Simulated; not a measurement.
**ZnSiP2, response to strain**

Take ZnSiP$_{2}$ in the chalcopyrite structure (space group I-42d, No. 122; a = 5.419 Å, c = 10.539 Å) as the base. Axes: x, y, z lie along a, b, c of the conventional cell.

Strains are applied to the cell and any free atomic positions relax; under biaxial strain the out-of-plane vector relaxes too; under stress the whole cell relaxes.

Computed with Kohn–Sham DFT with the PBE functional, run with PAW and 420 eV plane waves, no spin-orbit coupling.

Notes on the quantities. pressure: mean of the normal stresses, compression positive; energy relative to the base: free energy F.

```csv
case,pressure,energy relative to the base,band gap,volume per atom
base,0.00 GPa,0 meV/atom,1.36 eV,19.34 Å³
"biaxial strain −3.56 %, plane normal [001], relaxed out of plane",3.66 GPa,+23 meV/atom,1.22 eV,18.56 Å³
isotropic strain +3.93 %,[?],[?],[?],21.71 Å³
uniaxial strain ε_xx = +5.37 %,-3.92 GPa,+22 meV/atom,1.31 eV,20.38 Å³
uniaxial strain ε_zz = −2.25 %,2.02 GPa,+4.1 meV/atom,1.15 eV,18.91 Å³
uniaxial strain ε_zz = −0.49 %,0.42 GPa,+0.2 meV/atom,1.31 eV,19.25 Å³
"uniaxial stress, 8 GPa compression along z",–,+69 meV/atom,0.25 eV,18.64 Å³
tensor shear ε_xy = +1.74 %,0.04 GPa,+4.9 meV/atom,1.26 eV,19.34 Å³
```

Question: Complete the table.

Answer: 
- isotropic strain +3.93 %, pressure: -7.50 GPa
- isotropic strain +3.93 %, energy relative to the base: +62 meV/atom
- isotropic strain +3.93 %, band gap: 1.49 eV

Beyond what the load breaks, stability against distortions was not tested. The zero or small gap of ZnSiP2 under uniaxial stress, 8 GPa compression along z can change with the level of theory.
